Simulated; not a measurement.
## What 2 layers does to CdS

Consider CdS in the wurtzite structure (space group P6_3mc, No. 186; a = 4.197 Å, c = 6.830 Å). Axes: x lies along a and z along c of the hexagonal cell.

The change: a free-standing slab of 2 layers (8 atoms, 4 a layer) is cut normal to the y axis, with 15 Å of vacuum and the in-plane cell held at bulk.

Level of theory: PBE, no spin-orbit coupling, earlier PAW set. Γ-centred 8×5×1 mesh, Fermi–Dirac width 0.05 eV, for the changed cell.

```tsv
quantity	base	changed	shift
shortest interatomic distance	2.566 Å	2.441 Å	-0.1241 Å
band gap	1.11 eV	1.61 eV	+0.50 eV
gap character	–	direct at Γ	–
valence-band top at Γ (three highest levels, from the VBM)	0.00, 0.00, -0.04 eV	0.00, -0.33, -0.33 eV	–
excess energy per area of both faces (slab less bulk energy over the cell's area: twice a surface energy)	–	0.62 J/m²	–
thickness between the outermost nuclei	–	5.30 Å	–
change of the spacing d12 from its bulk value of 1.211 Å	–	-21.8 %	–
```

Final structure:

```
CELL_PARAMETERS angstrom
      4.19659     0.00000     0.00000
      0.00000     6.83017     0.00000
      0.00000     0.00000    19.84581
ATOMIC_POSITIONS crystal
  Cd 0.50000 0.46330 0.40974
  S  0.50000 0.12881 0.36636
  Cd 0.00000 0.01885 0.42610
  S  0.00000 0.63943 0.44553
  Cd 0.00000 0.51885 0.57390
  S  0.00000 0.13943 0.55447
  Cd 0.50000 0.96330 0.59026
  S  0.50000 0.62881 0.63364
```

Cost of the whole job for the changed cell (relaxation, final SCF and bands): very roughly 6 core-minutes.

The excess energy carries the mismatch between the slab's and the bulk's meshes. Stability against distortions was not tested. k-point labels follow each cell's own Brillouin zone.
